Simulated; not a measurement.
Antifluorite Na2O was calculated with PBEsol-D3(BJ) (plane waves, PAW).

Run with plane-wave cutoff 520 eV, 10×10×10 k mesh, Fermi–Dirac smearing 0.01 eV, scalar-relativistic PAW data made under PBE.

On both sides of the equilibrium volume: at 13.016 Å³/atom the pressure is 1.17 GPa and the direct gap at Γ 2.280 eV; at 13.548 Å³/atom they are -1.05 GPa and 2.117 eV. The fitted bulk modulus is 55.3 GPa.

Question: Work out the volume deformation potential of this gap and its pressure coefficient, in two ways.

Answer: a_V = dE_g/d ln V = (2.117 − 2.280)/ln(13.548/13.016) = -4.07 eV. Since dP = −B d ln V, dE_g/dP = −a_V/B = 74 meV/GPa. Straight from the pressures: (2.280 − 2.117)/(1.17 − (-1.05)) = 73 meV/GPa. At this level and over this range the gap at Γ widens under pressure.

The program is an electronic-structure code.
